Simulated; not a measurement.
zinc-blende BAs: the defect C on the B site (C_B)

Computed with PBE, PAW (plane waves to 420 eV). A 2×2×2 supercell of 64 sites was used; the energies come from a 2×2×2 shifted sampling of its zone. Site at the start: the B site. Finite-size correction: monopole term and site-potential alignment. Dielectric constants: PBE linear response of the host. Host gap at this level: 1.20 eV. These values are not converged in cell size to better than tenths of an eV. The semilocal functional narrows the gap, so deep levels can fall outside it. Spin–orbit coupling is left out. Each state is the lowest found from its start.

| charge | moment (μB) | largest move off a lattice site (Å) | image correction with alignment (eV) |
|---|---|---|---|
| +1 | not spin-polarised | 0.02 | 0.19 |
| 0† | 1.0 | 0.01 | 0.00 |
| −1* | not spin-polarised | 0.03 | – |

* At this level the carrier isn't localised at the defect: at charge −1 electrons occupy the conduction band. Such a state is shallow or no state of the defect, and this cell gives it no level.

† Not settled in this cell, so no level is given: charge 0: carriers not clearly localised.

Flagged in the runs: a doubtful potential alignment.
